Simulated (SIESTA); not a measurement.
A user runs SIESTA on InCuS2 (I-42d, 8 atoms in the cell) and asks whether the run is sound. The aim is a self-consistent single point with DFT, GGA PBE, numerical atomic orbitals DZP, PseudoDojo PBE standard norm-conserving potentials (rewritten from UPF to PSML).

Cell that was meant: a = 6.6526 Å, b = 6.6526 Å, c = 6.6526 Å, α = 132.07°, β = 132.07°, γ = 70.11°.

Part of the input:

```
     2.701960000   -2.701960000    5.445704000
     2.701960000    2.701960000   -5.445704000
%endblock LatticeVectors
AtomicCoordinatesFormat      Bohr
%block AtomicCoordinatesAndAtomicSpecies
     0.000000000    0.000000000    5.445704000  1
     2.701960000    0.000000000    2.722852000  1
```

Output, abridged:

```
reinit: Reading from file input.fdf

reinit: System Name: InCuS2
reinit: System Label: InCuS2

   [... lines left out ...]
        2.701960   -2.701960    5.445704
        2.701960    2.701960   -5.445704

outcell: Cell vector modules (Ang)   :    6.652584    6.652584    6.652584
outcell: Cell angles (23,13,12) (deg):    132.0733    132.0733     70.1132
outcell: Cell volume (Ang**3)        :    159.0274
new_DM -- step:     1
Initializing Density Matrix...

Attempting to read DM from file... Failed...
DM filled with atomic data:

InitMesh: MESH = 72 x 72 x 54 = 279936
InitMesh: Mesh cutoff (required, used) =   400.000   427.421 Ry

stepf: Fermi-Dirac step function
        iscf     Eharris(eV)        E_KS(eV)     FreeEng(eV)     dDmax    Ef(eV) dHmax(eV)
   scf:    1   -14381.787386   -14788.023446   -14788.139536  1.506775 -0.698221 52.974149
   scf:    2   -14892.983238   -14865.025060   -14865.102802  0.505616 -1.846497  9.577782
   scf:    3   -14870.528854   -14868.244511   -14868.320114  0.070883 -2.072827  4.235560
   scf:    4   -14869.549319   -14869.002405   -14869.077425  0.053071 -2.200255  1.633622
   scf:    5   -14869.231471   -14869.135944   -14869.210559  0.032802 -2.273684  0.422491
   [... 3 lines left out ...]
   scf:    9   -14869.163109   -14869.163103   -14869.237594  0.000568 -2.320725  0.008694
   scf:   10   -14869.163097   -14869.163101   -14869.237603  0.000389 -2.321926  0.002670
   scf:   11   -14869.163097   -14869.163099   -14869.237604  0.000152 -2.322361  0.000677
   scf:   12   -14869.163099   -14869.163099   -14869.237604  0.000084 -2.322543  0.000282
SCF Convergence by DM+H criterion
max |DM_out - DM_in|         :     0.0000835627
max |H_out - H_in|      (eV) :     0.0002821745
SCF cycle converged after 12 iterations

Using DM_out to compute the final energy and forces

siesta: E_KS(eV) =           -14869.1631

siesta: E_KS - E_eggbox =    -14869.1631

siesta: Atomic forces (eV/Ang):
     1  -30.718840 -209.557952   29.368196
     2  136.916556 -102.936125   79.979970
     3   -0.445082  173.833247  -11.921693
     4  -76.450418  -81.153740  -92.704655
     5  112.246326   96.262485  108.946633
     6    4.023235    1.088635   -5.476747
     7   43.084187   88.022373 -100.858338
     8 -188.646671   34.437189   -7.332843
   Tot    0.009295   -0.003887    0.000522
   Max  209.557952
   [... lines left out ...]
siesta: FreeEng =    -14869.237604
   [... lines left out ...]
siesta:     0.240507   -2.542440    0.137649
siesta:    -0.814573    0.137648   -3.062301

siesta: Cell volume =        159.027362 Ang**3

siesta: Pressure (static):
siesta:                Solid            Molecule  Units
siesta:           0.03058847         -0.00034534  Ry/Bohr**3
siesta:           2.80850427         -0.03170722  eV/Ang**3
siesta:        4499.71992035        -50.80056788  kBar
```

Task: Is anything amiss in this input, and did it matter?

Result: The run is not sound. The fault is a wrong length unit for the atomic coordinates. The numbers are Cartesian coordinates in ångström but are labelled as bohr, so the atoms are squeezed together to about half the distances that were meant, while the cell keeps its size. To fix it, make label and numbers agree, by changing either. The run converged in 12 iterations without an error; against the sound input the free energy goes up by 32.8 eV/atom, the pressure goes from 8.05 to 450.0 GPa, the largest force goes from 0.320 to 213.8 eV/Å and no clean gap remains on the mesh (levels overlap or are partly filled), against 0.60 eV before.

An input that runs soundly differs in these lines (not the only fix; some lines may just follow from the change or write a value another way):
```diff
-AtomicCoordinatesFormat      Bohr
+AtomicCoordinatesFormat      Ang
```

With that input, the run converged in 14 iterations: free energy E − TS -15131.3719 eV; top of the valence band (on the code's own zero) -3.29 eV; gap on the k-point mesh 0.60 eV; pressure 8.05 GPa; largest force (vector length) 0.320 eV/Å (DFT, GGA PBE, numerical atomic orbitals DZP, PseudoDojo PBE standard norm-conserving potentials (rewritten from UPF to PSML)).

On the sound input: the starting cell comes from a database of computed structures (which also holds hypothetical and non-ambient phases and stackings), without a prior relaxation at this level. Its lattice was rescaled by a random factor within 2.5 % of one. Values carry the incompleteness of an atom-centred basis. With a pressure of about 8 GPa the cell is away from its equilibrium volume at this level.
